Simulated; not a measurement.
This concerns the energy of configuration A over configuration B. The value is E(A) − E(B).

Cell A: a sheet of composition W3Si6 built on WSi2 (I4/mmm) (110), with 6 atoms on that crystal's sites, 9 atoms, oblique cell of 4.57 × 4.55 Å (18.0 Å²), symmetry P2, 4.6 Å thick under 16 Å of vacuum, in-plane vectors held at the crystal's; planes from bottom to top: WSi2 × 3; spin state with PBE: run without spin, k-point mesh 7×7×1.
```xyz
9
Lattice="4.5665 0.0000 0.0000 -2.2832 3.9347 0.0000 0.0000 0.0000 20.2174" Properties=species:S:1:pos:R:3 pbc="T T T"
W      0.0000     0.0000     8.0620
Si    -0.0217     2.5918     7.7999
Si     2.3050     1.3428     7.7999
W     -1.1416     1.9673    10.1062
Si     1.2089     0.6188    10.1080
Si     1.0744     3.3158    10.1080
W      1.1416     1.9673    12.1595
Si     3.4440     0.6960    12.4172
Si    -1.1608     3.2387    12.4172
```

Cell B: a slab of WSi2 (I4/mmm) cut along (110), 9 atoms, oblique cell of 4.55 × 4.57 Å (18.0 Å²), symmetry Cmmm, 4.7 Å thick under 16 Å of vacuum, in-plane vectors held at the crystal's; planes from bottom to top: WSi2 × 3; all atoms within 0.5 Å of the crystal's sites, so no reconstruction; spin state with PBE: run without spin, k-point mesh 8×8×1.
```yaml
crystal:
  lattice:
    - [4.54915, 0.00000, 0.00000]
    - [-2.29191, 3.94964, 0.00000]
    - [0.00000, 0.00000, 20.55876]
  atoms:
    - { symbol: W, position: [0.00000, 0.00000, 0.39552] }
    - { symbol: Si, position: [0.32330, 0.66165, 0.38638] }
    - { symbol: Si, position: [0.67670, 0.33835, 0.38638] }
    - { symbol: W, position: [0.00000, 0.50000, 0.50000] }
    - { symbol: Si, position: [0.33205, 0.16603, 0.50000] }
    - { symbol: Si, position: [0.66795, 0.83397, 0.50000] }
    - { symbol: W, position: [0.00000, 0.00000, 0.60448] }
    - { symbol: Si, position: [0.32330, 0.66165, 0.61362] }
    - { symbol: Si, position: [0.67670, 0.33835, 0.61362] }
```

All numbers come from an electronic-structure code, plane waves with PAW, its PAW set soft_1, cutoff 420 eV, 500 eV for r2SCAN. The structures are at rest with PBE, within the held lattices; other levels are single points on them. Neutral cells; Fermi-Dirac smearing of at most 0.05 eV in the solids, energies taken to zero width. The lattices are those relaxed with PBE or held as stated, so at other levels the solids can be strained, which adds to the spread. A dispersion term (D3(BJ), or D4 for r2SCAN) was computed beside these levels and is taken off wherever the name lacks it. Nuclei at rest; no vibrational terms. No structure search was made; lower ones may exist. Spin-orbit coupling is left out. No correction for cell size. Neither cell got a random move (A kept symmetry P2, B Cmmm), so less symmetric positions, which may lie lower, weren't tried for either. The two k-point meshes differ and weren't converged further, so differences of a few hundredths of an eV, and their sign, are uncertain.

**Question.** What is the computed value (PBE)?

**Answer.** 0.07 eV for A less B, so B lies lower.

**Question.** What do the other levels give, and how wide is the spread?

**Answer.** 
```tsv
Functional	value (eV)	less PBE
r2SCAN	-0.04	-0.11
```

The levels span 0.11 eV, from r2SCAN (-0.04) to PBE (0.07).
